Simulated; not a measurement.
Carrier properties of C (diamond, strained to Imma)

Consider the following.

```yaml
crystal:
  lattice:
    - [0.05109, 1.82650, 1.76454]
    - [1.82650, 0.05109, 1.76454]
    - [1.87760, 1.87760, 0.00000]
  atoms:
    - { symbol: C, position: [0.00038, 0.00038, 0.99962] }
    - { symbol: C, position: [0.24962, 0.24962, 0.25038] }
```

Method: r2SCAN, rigid bands (plane waves, PAW, scalar-relativistic). Condition of this run: uniaxial stress along [110] of -55 GPa (compression positive) (the target of the relaxation). How the cell was made: cell and atoms relaxed with PBEsol, then loaded as said.

```
Item                                                                                                                                                              Result
---------------------------------------------------------------------------------------------------------------------------------------  -------------------------------
band gap                                                                                                                                                         3.08 eV
electron conductivity mass (300 K, dilute)                                                                                                0.30 (x), 0.30 (y), 7.3 (z) mₑ
hole conductivity mass (300 K, dilute)                                                                                                   0.30 (x), 0.30 (y), 0.55 (z) mₑ
effective density of states N_c (300 K)                                                                                                                      4.5e19 cm⁻³
effective density of states N_v (300 K)                                                                                                                      5.5e18 cm⁻³
density-of-states mass, electrons                                                                                                                                1.48 mₑ
density-of-states mass, holes                                                                                                                                    0.36 mₑ
Seebeck coefficient, n-type 1e19 cm⁻³, 300 K                                                                                                                   -332 μV/K
best n-type power factor at 300 K for τ = 10 fs (along x/y; densities from 1e16 to 1e21 cm⁻³ tried, whether or not they can be reached)     16.5 μW/(cm·K²) at 1e20 cm⁻³
Seebeck coefficient, p-type 1e19 cm⁻³, 300 K                                                                                                                    177 μV/K
```

Rigid bands; masses and Seebeck coefficients take one relaxation time τ for all states and one kind of carrier; polarons and phonon drag are left out. Masses are given along the Cartesian axes x, y and z. The principal axes in the xy plane are [110] and [1-10], along which the masses differ from each other and from the equal x and y values. Spin-orbit coupling is left out. Geometry: cell and atoms relaxed with PBEsol.
